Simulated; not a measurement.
Step 1 of the relaxation of N on the O site in ferroelectric LiNbO3, charge −1: positions (Å) and forces (eV/Å). Calculation: PBE, PAW (plane waves to 420 eV). 2×2×2 Γ-centred k-points, no spin polarisation. The relaxation began from host sites, with small random moves.

```
120
Lattice="-5.1906 8.9903 0.0000 10.3811 0.0000 0.0000 0.0000 0.0000 -14.0147" Properties=species:S:1:pos:R:3:forces:R:3 pbc="T T T"
Li     0.0110     0.0054    -3.1179    0.1673    0.1530   -0.0041
Li    -0.0089    -0.0011   -10.0673    0.0159    0.0740    0.0705
Li     2.5826     1.4951    -5.3364   -0.0211   -0.2898    0.1223
Li     2.5948     1.4898   -12.4050   -0.0119    0.0704   -0.0175
Li     0.0050     2.9923    -0.7294    0.0491   -0.0049   -0.0770
Li    -0.0044     3.0036    -7.7269   -0.0661   -0.1935    0.0346
Nb     0.0158    -0.0481    -6.9685   -0.1146    0.5501   -0.2840
Nb    -0.0002    -0.0033   -14.0164    0.1507    0.1495   -0.4836
Nb     2.6042     1.4391    -2.3315   -0.6091   -1.0528   -2.1129
Nb     2.5964     1.4952    -9.3281    0.0600    0.0584   -0.1040
Nb     0.0254     3.0503    -4.6746   -0.3911   -1.5513    0.7508
Nb    -0.0006     3.0051   -11.6755   -0.0277   -0.1946   -0.2034
N      1.9062     0.0617    -3.8140    0.9498    0.2910    0.2658
O      3.2310     0.0451   -10.7882   -0.0077   -0.2665   -0.1173
O      1.5895     0.1810    -8.4579   -0.0543   -0.2185   -0.0284
O      3.5833     0.1185    -1.4479    1.0387   -0.2706    0.7821
O      0.9906     1.2712    -1.4825   -1.5857   -0.1319    1.4605
O      4.2509     1.2815    -8.4487   -0.0809    0.0330   -0.1402
O     -0.6392     1.5393   -13.1366   -0.0372   -0.0064    0.0179
O      0.6123     1.5190    -6.1695    0.2148    0.3735    0.3711
O      1.0069     1.6790   -10.7964    0.0052   -0.0283    0.0506
O      4.1988     1.7028    -3.8327   -0.2623   -0.5690    0.6681
O      1.6299     2.8079    -3.7351   -0.3654    0.5759   -0.7235
O      3.5388     2.7768   -10.7861    0.1346    0.0613   -0.1053
O      1.9612     3.0312    -8.4559   -0.0985    0.2451    0.1063
O      3.2303     3.0378    -1.4552    0.2177    0.7320    0.4264
O     -1.5823     3.1642    -6.1267   -0.0157    0.2040   -0.0997
O      1.5778     3.1643   -13.1269    0.0584    0.2158    0.0333
O     -0.9490     4.2880   -13.1269    0.2122   -0.0380    0.1882
O      0.9357     4.2811    -6.1264   -0.0727    0.0768    0.0348
Li     5.2162     0.0482    -3.0841   -0.1992   -0.2469   -0.0883
Li     5.1825    -0.0002   -10.0625    0.0375    0.0399    0.0148
Li     7.7789     1.4930    -5.3971    0.0787    0.0814    0.0745
Li     7.7898     1.4923   -12.4076   -0.0096    0.0336   -0.0295
Li     5.1926     3.0018    -0.7306   -0.0663    0.0468   -0.1115
Li     5.1894     2.9981    -7.7219    0.0747    0.0006    0.0639
Nb     5.1864     0.0039    -7.0077   -0.4084    0.1248    1.0382
Nb     5.1829     0.0009   -14.0127   -0.0698    0.0146   -0.3115
Nb     7.7900     1.4907    -2.3270    0.3202    0.6651   -0.5711
Nb     7.7917     1.4924    -9.3399    0.2201    0.2736    0.5513
Nb     5.1821     2.9973    -4.6618    0.8796    0.3802   -0.3707
Nb     5.1981     2.9978   -11.6771   -0.1420   -0.1068    0.0372
O      7.1418     0.0468    -3.7895   -0.0298   -0.2695   -0.0740
O      8.4346     0.0342   -10.7922    0.0582    0.0711    0.0119
O      6.7696     0.1800    -8.4523    0.0295   -0.1593   -0.1009
O      8.7900     0.1735    -1.4548    0.1831   -0.2370    0.3521
O      6.1262     1.2843    -1.4547   -0.2966   -0.1530    0.1866
O      9.4386     1.2901    -8.4490   -0.2163   -0.1219   -0.2822
O      4.5521     1.5461   -13.1302   -0.0019   -0.1948    0.0099
O      5.8339     1.5441    -6.1269    0.0215   -0.2071   -0.1862
O      6.1980     1.6724   -10.7840   -0.0379   -0.0469   -0.1177
O      9.3175     1.6982    -3.7718    0.6020    0.4966   -0.4439
O      6.8381     2.7908    -3.7850   -0.0578   -0.0381    0.1028
O      8.7261     2.7770   -10.7863    0.0902    0.0809   -0.1521
O      7.1490     3.0300    -8.4520    0.0063   -0.0665   -0.2144
O      8.4300     3.0426    -1.4432   -0.0455   -0.1659    0.0645
O      3.6130     3.1665    -6.1252   -0.4869    0.4263   -0.3421
O      6.7748     3.1617   -13.1272   -0.0351   -0.0444    0.1537
O      4.2494     4.2791   -13.1195    0.0111    0.1094    0.0675
O      6.1295     4.2771    -6.1275    0.1512    0.1780   -0.2478
Li    -2.5939     4.4882    -3.0537   -0.2003    0.1787   -0.0427
Li    -2.5951     4.4869   -10.0702   -0.0181   -0.0525    0.0335
Li    -0.0059     5.9873    -5.3975   -0.1542    0.2322    0.1048
Li     0.0068     5.9878   -12.4036   -0.0140    0.0107   -0.0393
Li    -2.5767     7.5397    -0.7546   -0.0934   -0.1839   -0.1481
Li    -2.5887     7.4894    -7.7363   -0.0025   -0.0145    0.0951
Nb    -2.5902     4.5025    -6.9996   -0.1919    0.0070    0.8267
Nb    -2.6013     4.5011   -14.0050   -0.2711   -0.1964   -0.7999
Nb    -0.0081     5.9969    -2.3274   -0.5684    0.5837   -0.5538
Nb    -0.0064     5.9916    -9.3304    0.0543   -0.0065    0.0951
Nb    -2.6097     7.5182    -4.7169   -1.0182    1.9515    2.3896
Nb    -2.6024     7.4894   -11.6673    0.2211    0.0961   -0.2860
O     -0.6389     4.5307    -3.7772   -0.1222    0.2803    0.0258
O      0.6371     4.5405   -10.7974    0.0567    0.1222    0.1635
O     -1.0179     4.6671    -8.4508    0.2951    0.1620   -0.2853
O      1.0106     4.6764    -1.4440    0.0164    0.0112    0.1215
O     -1.6588     5.7757    -1.4539    0.0531   -0.0388    0.2082
O      1.6581     5.7840    -8.4504   -0.1756   -0.0357   -0.0934
O     -3.2413     6.0254   -13.1267   -0.1046    0.3917    0.3489
O     -1.9493     6.0395    -6.1161    0.3031   -1.0061   -1.0549
O     -1.5806     6.1600   -10.7960   -0.0614    0.1010    0.0677
O      1.5766     6.1627    -3.7861    0.1257   -0.0394   -0.0761
O     -1.0012     7.2910    -3.7891    1.9985   -0.7264    1.0073
O      0.9480     7.2738   -10.7868   -0.1340    0.0341    0.1027
O     -0.6421     7.5348    -8.4481   -0.0450   -0.2386   -0.2435
O      0.6447     7.5232    -1.4506    0.1522    0.2375    0.2708
O     -4.1245     7.6457    -6.1342   -1.1390   -0.0642   -1.0413
O     -1.0136     7.6571   -13.1283   -0.0128    0.0790    0.1264
O     -3.5388     8.7846   -13.1234    0.0351   -0.1406    0.0666
O     -1.6512     8.7992    -6.0650    1.1635    0.4172   -1.5596
Li     2.5994     4.4968    -3.0670   -0.0337   -0.1890    0.1212
Li     2.5988     4.4882   -10.0710    0.0305   -0.0074    0.0031
Li     5.1331     6.0089    -5.3872    0.3971   -0.1252    0.1030
Li     5.1923     5.9976   -12.3945   -0.0279   -0.0334   -0.0435
Li     2.5877     7.4872    -0.7227   -0.0291    0.0383    0.0046
Li     2.5946     7.4858    -7.7242   -0.0332    0.0945    0.0264
Nb     2.5910     4.5008    -6.9952    0.5412   -0.5322   -0.2143
Nb     2.6012     4.5019   -14.0077   -0.0754   -0.9178   -0.5675
Nb     5.1345     6.0068    -2.3460    2.4276   -0.7451   -0.6462
Nb     5.1980     5.9966    -9.3325   -0.1401   -0.2851    0.0748
Nb     2.5940     7.4831    -4.6659   -0.9602    0.6522   -0.0669
Nb     2.5936     7.4972   -11.6652    0.0487   -0.2735   -0.2458
O      4.5478     4.5387    -3.7928   -0.3788    0.4059    0.1032
O      5.8372     4.5288   -10.7878    0.0471    0.1076    0.0255
O      4.1876     4.6660    -8.4541   -0.0809    0.0728    0.0121
O      6.2102     4.6662    -1.4488   -0.3650    0.3830   -0.0712
O      3.5409     5.7879    -1.4458   -1.0483   -0.0522    0.4939
O      6.8427     5.7799    -8.4474   -0.0166    0.1178   -0.2302
O      1.9551     6.0405   -13.1231    0.0107    0.0642    0.0528
O      3.2312     6.0357    -6.1272    0.1046    0.0358    0.0755
O      3.6090     6.1596   -10.7885   -0.0528    0.1211   -0.0751
O      6.7547     6.2237    -3.7905   -1.0550   -1.1953    0.6160
O      4.2060     7.3195    -3.7722    0.4477   -0.3136    0.1573
O      6.1293     7.2718   -10.7877    0.0158    0.0704   -0.0337
O      4.5461     7.5237    -8.4529   -0.0215    0.0062   -0.0559
O      5.7790     7.5035    -1.4493    0.1749    0.5978    0.5099
O      1.0058     7.6598    -6.1166   -0.0299    0.0666   -0.1882
O      4.1806     7.6743   -13.1305   -0.0492   -0.0988    0.1582
O      1.6528     8.7702   -13.1220   -0.0697    0.0298    0.0046
O      3.5314     8.7800    -6.1260   -0.0405   -0.2610    0.0987
```

The cell's energy here lies 1.11 eV above the relaxed end, reached after 11 steps.
